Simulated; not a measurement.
Gap of wurtzite GaAs, (11-20) cell, strained to AlP (GaAs held in this type, which need not be the stable form; held in plane at the lattice of AlP), on one geometry relaxed at PBE.

Values marked by level come from r2SCAN (plane waves to 500 eV, PAW); HSE06 (plane waves to 420 eV, PAW). Geometries and values that name no level are of the first. Spin–orbit coupling is left out. Its k-point mesh 5×5×8, Fermi–Dirac width 0.01 eV. HSE06 ran on meshes of its own (3×3×5); its edges and gaps are taken over the mesh and over extra points off it, mostly where PBE has its edges.

```json
[
 {"level": "r2SCAN", "gap (eV)": "___"},
 {"level": "HSE06", "gap (eV)": "0.84"}
]
```

Question: Fill in the missing entries.

Answer: 
- r2SCAN, gap (eV): 0.52
